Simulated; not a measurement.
**CuZn: energy against volume**

CuZn (CsCl type, Pm-3m, 12.302 Å³/atom at rest, cube axes along x, y and z) under an equal strain ε along all three axes. PBEsol in a plane-wave DFT program (PAW, default set), 420 eV, 20×20×20 Γ-centred mesh, Fermi-Dirac smearing 0.10 eV; ions are relaxed within the symmetry of each cell.

Here V stands for volume and E for E less E0.

| volume (Å³/atom) | E less E0 (meV/atom) | pressure (GPa) |
|---|---|---|
| 11.578 | 20.26 | 9.64 |
| 11.757 | 11.12 | 6.94 |
| 11.936 | 4.80 | 4.45 |
| 12.118 | 1.15 | 2.14 |
| 12.302 | 0.00 | 0.00 |
| 12.487 | 1.22 | -1.97 |
| 12.675 | 4.67 | -3.79 |
| 12.864 | 10.21 | -5.47 |
| 13.055 | 17.73 | -7.01 |
| 13.443 | ? | ? |

Taking the third-order Birch-Murnaghan form, a cubic in V^(-2/3) for E over the 9 complete rows: With u = V^(-2/3) - 0.188, the rows have u = 0.007394, 0.005406, 0.003467, 0.001545, -0.000350, -0.002208, -0.004049, -0.005856, -0.007636. Least squares gives E = 0.031 + 203.62·u + 336504·u² + 826170·u³. Residuals (row less fit): -0.008, 0.023, -0.016, -0.002, -0.001, 0.007, 0.002, -0.002, 0.001; standard error 0.014 (degrees of freedom: 5). Its minimum lies at u = -0.000303, so V0 = (0.187697)^(-3/2) = 12.30. There d²E/du² = 671500 and d³E/du³ = 4957000, so B0 = (4/9) × 12.30^(-7/3) × 671500 × 0.160218 = 137 GPa (the last factor turns the table's units into GPa).

**Question.** What does the fit predict for E at V = 13.443, and how far is the calculated value from it?

**Answer.** u = -0.011124, so E = 0.031 + 203.62 × (-0.011124) + 336504 × (-0.011124)² + 826170 × (-0.011124)³ = 38.269 meV/atom. The calculation gives 38.22 meV/atom, 0.049 meV/atom below the prediction (0.1 % of the range of E in the table). The row lies outside the fitted rows, so this is an extrapolation. From the scatter of the fitted rows alone, a prediction at this place has a standard error of 0.055 meV/atom, so the miss is 0.9 times that.

In a metal these values are sensitive to mesh and smearing; energies are taken to zero smearing, stresses follow the free energy. Other structures, which can take over under pressure, weren't tried. Rows are the converged runs of the series near zero and its far end; series whose fitted rows scatter by over a few per cent of the range, as at a crossing or softening among them, aren't shown in this form.
